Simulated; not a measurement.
Rh: response to strain

Start from Rh in the fcc (Cu type) structure (space group Fm-3m, No. 225; a = 3.830 Å). Axes: x, y, z lie along the cube axes.

Strains are applied to the cell and any free atomic positions relax; under biaxial strain the out-of-plane vector relaxes too.

Levels (PAW): PBE (420 eV, without spin-orbit coupling); r2SCAN (500 eV, without spin-orbit coupling); PBE+SOC (420 eV, with spin-orbit coupling).

Pressures by level, all at the geometries relaxed with PBE:

| case | PBE | r2SCAN | PBE+SOC |
|---|---|---|---|
| base | 0.0 GPa | -6.3 GPa | 0.2 GPa |
| biaxial strain −2.85 %, plane normal [001], relaxed out of plane | 9.7 GPa | 3.1 GPa | 9.8 GPa |
| biaxial strain −2.06 %, plane normal [001], relaxed out of plane | 6.7 GPa | 0.3 GPa | 6.9 GPa |
| tensor shear ε_xy = +0.86 % | 0.1 GPa | -6.2 GPa | 0.3 GPa |
| tensor shear ε_xz = +2.00 % | 0.5 GPa | -5.7 GPa | 0.7 GPa |
| tensor shear ε_yz = +0.36 % | 0.0 GPa | -6.2 GPa | 0.2 GPa |

Single points use the geometry relaxed with PBE. Their cutoffs differ, which shifts pressures a little. The spin-orbit shifts are approximate. Without a gap, meshes like the base's 21×21×21 leave anisotropic stresses uncertain by several tenths of a GPa, and small strain energies with them. No phonon test of stability was made. The runs without spin-orbit coupling are not spin-polarised.
